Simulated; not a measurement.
Start from GaN in the wurtzite structure (space group P6_3mc, No. 186; a = 3.218 Å, c = 5.243 Å). Axes: x lies along a and z along c of the hexagonal cell.

Level of theory: PBE, no spin-orbit coupling.

It is then changed as follows: a pure shear with ε_xy = ε_yx = -0.0359, atoms relaxed at fixed cell.

Q: Predict the stress tensor and what it implies for the stiffness.

A: Stress of the strained cell less that of the base (GPa, compression positive):
```
  -0.38    7.54    0.00
   7.54    0.71    0.00
   0.00    0.00   -0.17
```

Then −Δσ/γ with γ = 2ε = -0.0718 gives secant stiffness values (nonlinear terms included at this strain): C66 ≈ 105 GPa.

As a check, the harmonic strain energy −½ V₀ Δσ:ε is 20 meV/atom; the computed energy rise is 20 meV/atom.

Whether these cells are dynamically stable was not tested.
